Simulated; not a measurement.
A structure of (Al,Ga)N alloy cell Al20Ga7N27 (zinc blende start) off equilibrium:

```yaml
crystal:
  lattice:
    - [0.00002, 6.65781, 6.65779]
    - [6.65784, 0.00002, 6.65779]
    - [6.65785, 6.65782, 0.00001]
  atoms:
    - { symbol: Al, position: [0.00184, 0.99934, 0.99995] }
    - { symbol: Al, position: [0.00131, 0.99973, 0.33233] }
    - { symbol: Al, position: [0.00120, 0.99885, 0.66654] }
    - { symbol: Al, position: [0.99976, 0.33317, 0.00101] }
    - { symbol: Al, position: [0.99937, 0.33321, 0.33220] }
    - { symbol: Ga, position: [0.99909, 0.33302, 0.66799] }
    - { symbol: Al, position: [0.00225, 0.66564, 0.99895] }
    - { symbol: Al, position: [0.00121, 0.66783, 0.33218] }
    - { symbol: Al, position: [0.00074, 0.66703, 0.66655] }
    - { symbol: Al, position: [0.33168, 0.99984, 0.99998] }
    - { symbol: Ga, position: [0.33095, 0.00003, 0.33375] }
    - { symbol: Al, position: [0.33246, 0.99797, 0.66983] }
    - { symbol: Al, position: [0.33219, 0.33553, 0.99820] }
    - { symbol: Ga, position: [0.33352, 0.33546, 0.33215] }
    - { symbol: Al, position: [0.33360, 0.33403, 0.66741] }
    - { symbol: Al, position: [0.33311, 0.66756, 0.99910] }
    - { symbol: Al, position: [0.33221, 0.66674, 0.33302] }
    - { symbol: Al, position: [0.33254, 0.66550, 0.66895] }
    - { symbol: Ga, position: [0.66715, 0.00048, 0.99908] }
    - { symbol: Ga, position: [0.66839, 0.99970, 0.33293] }
    - { symbol: Ga, position: [0.66639, 0.99970, 0.66705] }
    - { symbol: Al, position: [0.66702, 0.33502, 0.99937] }
    - { symbol: Al, position: [0.66729, 0.33458, 0.33224] }
    - { symbol: Al, position: [0.66543, 0.33478, 0.66645] }
    - { symbol: Al, position: [0.66653, 0.66498, 0.99999] }
    - { symbol: Ga, position: [0.66739, 0.66439, 0.33427] }
    - { symbol: Al, position: [0.66549, 0.66600, 0.66841] }
    - { symbol: N, position: [0.08355, 0.08316, 0.08331] }
    - { symbol: N, position: [0.07728, 0.08519, 0.41859] }
    - { symbol: N, position: [0.08546, 0.07665, 0.75239] }
    - { symbol: N, position: [0.08334, 0.41672, 0.08320] }
    - { symbol: N, position: [0.07923, 0.42086, 0.41242] }
    - { symbol: N, position: [0.08547, 0.41895, 0.75226] }
    - { symbol: N, position: [0.08356, 0.75000, 0.08322] }
    - { symbol: N, position: [0.08351, 0.74996, 0.41651] }
    - { symbol: N, position: [0.08346, 0.74985, 0.75007] }
    - { symbol: N, position: [0.41220, 0.08773, 0.07898] }
    - { symbol: N, position: [0.41442, 0.08128, 0.42315] }
    - { symbol: N, position: [0.41006, 0.08545, 0.75234] }
    - { symbol: N, position: [0.41857, 0.41926, 0.07678] }
    - { symbol: N, position: [0.41874, 0.41898, 0.41867] }
    - { symbol: N, position: [0.41646, 0.41674, 0.75012] }
    - { symbol: N, position: [0.41655, 0.74991, 0.08327] }
    - { symbol: N, position: [0.41223, 0.74568, 0.42116] }
    - { symbol: N, position: [0.41653, 0.74996, 0.75032] }
    - { symbol: N, position: [0.75453, 0.08759, 0.07892] }
    - { symbol: N, position: [0.75431, 0.08743, 0.41242] }
    - { symbol: N, position: [0.75412, 0.08747, 0.74592] }
    - { symbol: N, position: [0.74986, 0.41690, 0.08328] }
    - { symbol: N, position: [0.75203, 0.41063, 0.41857] }
    - { symbol: N, position: [0.74353, 0.41891, 0.75209] }
    - { symbol: N, position: [0.75450, 0.74553, 0.07899] }
    - { symbol: N, position: [0.75427, 0.74574, 0.42090] }
    - { symbol: N, position: [0.75212, 0.74338, 0.75231] }
```

Computed with PBE (plane waves to 420 eV, PAW). No spin–orbit coupling. Its k-point mesh 2×2×2 shifted by 0.5, 0.5, 0.5, Fermi–Dirac width 0.01 eV.

Q: What forces act on the atoms (eV/Å, in the order given), and what is the pressure?

A: 
| atom | Fx | Fy | Fz |
|---|---|---|---|
| Al1 | -0.025 | 0.010 | -0.052 |
| Al2 | 0.035 | -0.018 | -0.033 |
| Al3 | 0.026 | -0.044 | -0.013 |
| Al4 | 0.001 | 0.011 | 0.024 |
| Al5 | 0.029 | 0.024 | -0.028 |
| Ga6 | -0.026 | -0.037 | 0.036 |
| Al7 | 0.057 | -0.019 | -0.024 |
| Al8 | -0.009 | -0.009 | -0.055 |
| Al9 | -0.025 | -0.002 | -0.010 |
| Al10 | -0.006 | 0.031 | -0.003 |
| Ga11 | 0.018 | 0.046 | 0.009 |
| Al12 | -0.030 | -0.052 | 0.039 |
| Al13 | -0.022 | 0.061 | -0.018 |
| Ga14 | -0.025 | 0.015 | -0.050 |
| Al15 | -0.002 | -0.027 | -0.009 |
| Al16 | 0.020 | 0.035 | 0.018 |
| Al17 | 0.005 | 0.046 | 0.037 |
| Al18 | -0.017 | -0.060 | 0.043 |
| Ga19 | -0.031 | -0.028 | 0.049 |
| Ga20 | 0.065 | 0.016 | 0.017 |
| Ga21 | -0.012 | -0.014 | 0.063 |
| Al22 | -0.006 | -0.082 | -0.055 |
| Al23 | -0.008 | 0.044 | -0.037 |
| Al24 | -0.063 | 0.049 | -0.028 |
| Al25 | 0.038 | -0.010 | -0.003 |
| Ga26 | -0.009 | -0.024 | 0.000 |
| Al27 | -0.012 | 0.003 | 0.022 |
| N28 | 0.042 | -0.035 | -0.020 |
| N29 | 0.114 | -0.100 | -0.092 |
| N30 | -0.026 | 0.024 | -0.034 |
| N31 | 0.004 | 0.025 | -0.006 |
| N32 | 0.006 | -0.103 | -0.038 |
| N33 | 0.022 | 0.051 | -0.001 |
| N34 | -0.006 | -0.005 | 0.011 |
| N35 | 0.046 | -0.026 | 0.014 |
| N36 | 0.005 | 0.007 | 0.034 |
| N37 | 0.001 | -0.063 | 0.010 |
| N38 | 0.011 | 0.040 | -0.024 |
| N39 | 0.022 | -0.046 | -0.016 |
| N40 | -0.092 | -0.039 | 0.057 |
| N41 | 0.040 | 0.099 | 0.063 |
| N42 | -0.004 | 0.012 | 0.059 |
| N43 | 0.014 | -0.006 | 0.012 |
| N44 | -0.013 | 0.029 | -0.068 |
| N45 | -0.047 | -0.009 | -0.016 |
| N46 | 0.023 | -0.005 | 0.103 |
| N47 | 0.036 | 0.013 | 0.128 |
| N48 | -0.021 | -0.038 | 0.148 |
| N49 | -0.038 | 0.055 | -0.033 |
| N50 | -0.068 | 0.108 | -0.110 |
| N51 | 0.041 | -0.045 | -0.068 |
| N52 | -0.042 | -0.004 | -0.010 |
| N53 | 0.011 | 0.091 | -0.025 |
| N54 | -0.046 | 0.004 | -0.014 |

Pressure: 0.24 GPa.
